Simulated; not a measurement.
The parent structure is PbSe in the rock salt structure (space group Fm-3m, No. 225; a = 6.1778 Å).

Method: r2SCAN/PAW, no spin-orbit coupling.

Before the change:

```
Property    Result
--------  --------
Band gap   0.66 eV
Pressure  0.00 GPa
```

Modification: the cell is scaled by 0.9546 in all directions, atoms relaxed at fixed cell.

Problem. What does the calculation give for the band gap after the change?

Solution. The band gap drops by 0.55 eV, from 0.66 eV to 0.11 eV.

Problem. Estimate the effect on the pressure.

Solution. The pressure goes from zero to 9.68 GPa.

Spin-orbit coupling, left out here, markedly changes the band edges of PbSe at L, so the small gap after compression can't be taken as that of the real material. Only the second cell is strained; it is held in the rock salt structure, though PbSe takes another structure under high enough pressure. Whether these cells are dynamically stable was not tested.
